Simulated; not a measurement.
The parent structure is K$_{2}$Se in the anti-fluorite structure (space group Fm-3m, No. 225; a = 7.6097 Å). Axes: x, y, z lie along the cube axes.

Calculations: PBEsol (plane waves to 420 eV, PAW, no spin-orbit coupling).

Now apply this change: an isotropic linear strain of −1.00 %, atoms relaxed at fixed cell.

Task: Predict the stress tensor and what it implies for the stiffness.

Result: Stress of the strained cell less that of the base (GPa, compression positive):
```
   0.56    0.00    0.00
   0.00    0.56    0.00
   0.00    0.00    0.56
```

Then B = −ΔP/(ΔV/V₀) with ΔV/V₀ = -0.0297 gives secant stiffness values (nonlinear terms included at this strain): B ≈ 19 GPa.

Stability against distortions was not tested.

The program is a code for electronic structure.
